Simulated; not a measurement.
Al (fcc), {100} plane, cut in the gap of 2.02 Å, slip along 1/2<110>. One fault in a tilted periodic cell of 8 layers (16.166 Å high, held); atoms relax along the normal alone, which with the held height raises the peaks somewhat. Slip vector 2.858 Å long. k-points: Γ-centred 14×14×3 mesh; occupations: Fermi-Dirac, 0.10 eV; spin polarisation not allowed. No spin-orbit coupling.

### Question
Estimate the shape of the fault-energy line (peak, inner minima, steepest slope) that PBE returns for this input.

### Answer

- highest fault energy on the line: 391 mJ/m² at 0.50 of the slip
- inner minima (faults that can rest on this line): none on the points computed
- steepest rise (ideal shear stress of rigid slip, from neighbouring points): 4.5 GPa
- pressure of the held cell at the peak: 1.37 GPa
(fraction of slip, γ (mJ/m²)): (0.000, 0); (0.083, 49); (0.167, 156); (0.250, 261); (0.333, 339); (0.417, 381); (0.500, 391); (0.583, 371); (0.667, 322); (0.750, 244); (0.833, 143); (0.917, 46)
